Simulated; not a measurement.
**Pressure series in KZnF3**

Base system: KZnF₃ in the cubic perovskite structure (space group Pm-3m, No. 221; a = 4.127 Å).

Cell and atoms are relaxed at each pressure.

The values are results of PBE/PAW, without spin-orbit coupling, not measurements.

```csv
change,volume per atom,band gap,smallest direct gap,width of the top valence band
base,14.06 Å³,3.71 eV,5.22 eV,1.51 eV
pressure −2 GPa,14.50 Å³,3.63 eV,4.98 eV,1.35 eV
pressure −1 GPa,14.27 Å³,3.67 eV,5.11 eV,1.43 eV
pressure 0.3 GPa,14.01 Å³,3.72 eV,5.26 eV,1.53 eV
pressure 0.7 GPa,13.93 Å³,3.74 eV,5.30 eV,1.56 eV
pressure 1.5 GPa,13.78 Å³,3.77 eV,5.39 eV,1.62 eV
pressure 3 GPa,13.53 Å³,3.81 eV,5.54 eV,1.72 eV
pressure 5 GPa,13.22 Å³,3.88 eV,5.73 eV,1.85 eV
pressure 7.5 GPa,12.89 Å³,3.94 eV,5.95 eV,2.01 eV
pressure 10 GPa,12.59 Å³,4.01 eV,6.15 eV,2.15 eV
```

Load acts through the strain it causes; cell and atoms are relaxed under it. No phonon test of stability was made. Competing high-pressure phases were not computed. Many cubic perovskites are stable only at high temperature; tilts and polar distortions were not tested.
